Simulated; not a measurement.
## Pulling apart hcp Mg on a (11-20) plane

A periodic column of 16 atoms of hcp Mg on a (11-20) plane, 12.8 Å high with a cross-section of 28.70 Å², is opened rigidly by δ between two planes (Mg and Mg) that lie 1.60 Å apart in the crystal; no atom relaxes. E is the energy per area over the closed crystal. It reaches 1.40 J/m² at δ = 3.5 Å and 1.450 J/m² at 7 Å, which is taken as W, the work of separation into unrelaxed faces. Rose's binding relation, made for metals, has E = W·[1 - (1 + t)·exp(-t)] with t = δ/λ, so each row gives a t, and t should be a line through zero in δ. At large t a small error in W moves t much: 1 % in W is about 0.05 at t = 3. Computed with PBE (plane waves to 420 eV, PAW). All rows share a 8×8×4 k mesh and Fermi-Dirac smearing of 0.1 eV (energies taken to zero smearing), without spin polarisation or spin-orbit coupling.

| δ (Å) | t | E (J/m²) |
|---|---|---|
| 0.30 | 0.37 | 0.079 |
| 0.45 | 0.56 | 0.160 |
| 0.60 | 0.76 | 0.255 |
| 0.80 | 1.01 | 0.391 |
| 1.00 | 1.28 | 0.530 |
| 1.70 | ? | ? |

Fit t against δ with a straight line, and predict the withheld value at δ = 1.70.

With u = δ - 0.63, the rows have u = -0.33000, -0.18000, -0.03000, 0.17000, 0.37000. Means: u 0, t 0.796. About the means, the sum of products is 0.39960 and the sum of squares of u is 0.30800; the slope is their ratio. Least squares gives t = 0.796 + 1.297·u. Residuals (row less fit): 0.002, -0.003, 0.003, -0.006, 0.004; standard error 0.005 (degrees of freedom: 3). The slope gives λ = 0.77 Å, and the line's value at δ = 0 is -0.02, where the relation has zero. The relation's largest opening stress is W/(e·λ) = 1.450/(2.718 × 0.77) × 10 = 7 GPa; the steepest step between computed openings has 7 GPa. At the withheld row, u = 1.07000, so t = 0.796 + 1.297 × 1.07000 = 2.184. The calculation gives 2.26, 0.076 above the prediction (4.0 % of the range of t in the table). The row lies outside the fitted rows, so this is an extrapolation.

 Openings of 0.15, 1.3, 2.2 and 2.8 Å were run too and aren't shown. Only series are tabulated where E rises all the way to W of 0.6 J/m² or more and the shown t lie near a line through zero, so the table doesn't show how often the relation holds.

In energy, the predicted t means E = 1.450 × [1 - (1 + 2.18)·exp(-2.18)] = 0.93 J/m², against 0.96 J/m² from the run.

Each row is one calculation, so residuals can be the form's limits or numerical noise.
